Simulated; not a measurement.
## SiS2: response to strain

Take SiS2 (space group Ibam, No. 72; a = 6.019 Å, b = 9.396 Å, c = 5.545 Å; made of chains) as the base. Axes: x, y, z lie along a, b, c of the conventional cell.

Strains are applied to the cell and any free atomic positions relax.

Levels (PAW): PBEsol (420 eV, scalar-relativistic without spin-orbit coupling); r2SCAN (500 eV, no spin-orbit coupling); HSE06 (420 eV, spin-orbit coupling left out).

Band gaps by level, all at the geometries relaxed with PBEsol:

| case | PBEsol | r2SCAN | HSE06 |
|---|---|---|---|
| base | 2.80 eV | 3.28 eV | 4.01 eV |
| isotropic strain −2.34 % | 2.67 eV | 3.15 eV | 3.86 eV |
| isotropic strain +1.51 % | 2.88 eV | 3.36 eV | 4.08 eV |
| uniaxial strain ε_yy = +0.32 % | 2.81 eV | 3.29 eV | 4.01 eV |

Single points use the geometry relaxed with PBEsol. HSE06 gaps are upper bounds (no full band path). No phonon test of stability was made. No dispersion term is included in the PBEsol runs.
